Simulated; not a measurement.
Pb-slab (1×1) on HfS2 (1×1), started at parallel, no shift (HfS2 octahedral (1T); facing atoms over hollows or bridges; layers strained to one cell); the local minimum reached from a spacing of 2.9 Å, and another start can end elsewhere

The numbers are results of PBE+D3(BJ) (plane waves to 420 eV, PAW), not measurements. Spin–orbit coupling is left out; with elements this heavy it can move edges by tenths of an eV. Its k-point mesh 15×15×1, Fermi–Dirac width 0.05 eV. A dipole correction is on.

The gap between facing atomic planes is 2.92 Å. The step of the vacuum level across the stack (top less bottom) comes out as -1.16 eV and the in-plane strain of Pb-slab against the same thin slab relaxed alone is +4.2 %. The interaction energy of the frozen layers is -33.5 meV/Å² and the interaction energy without the D3 term at this geometry is -4.5 meV/Å². The work functions of the lower and upper faces comes out as 5.12 and 3.96 eV and the electron and hole barriers of HfS2, by shifting the isolated sheet's edges rigidly with the potential inside it comes out as -0.01 and 1.18 eV. The work function of the free Pb-slab face is 3.87 eV. The electron barrier by the Schottky–Mott rule, from the layers frozen as in the stack comes out as -1.37 eV.

```
CELL_PARAMETERS angstrom
      3.61773     0.00000     0.00000
     -1.80887     3.13305     0.00000
      0.00000     0.00000    32.39100
ATOMIC_POSITIONS crystal
  S  0.66667 0.33333 0.27886
  Hf 0.00000 0.00000 0.32337
  S  0.33333 0.66667 0.36942
  Pb 0.00000 0.00000 0.45957
  Pb 0.33333 0.66667 0.54438
  Pb 0.66667 0.33333 0.63123
  Pb 0.00000 0.00000 0.71916
```
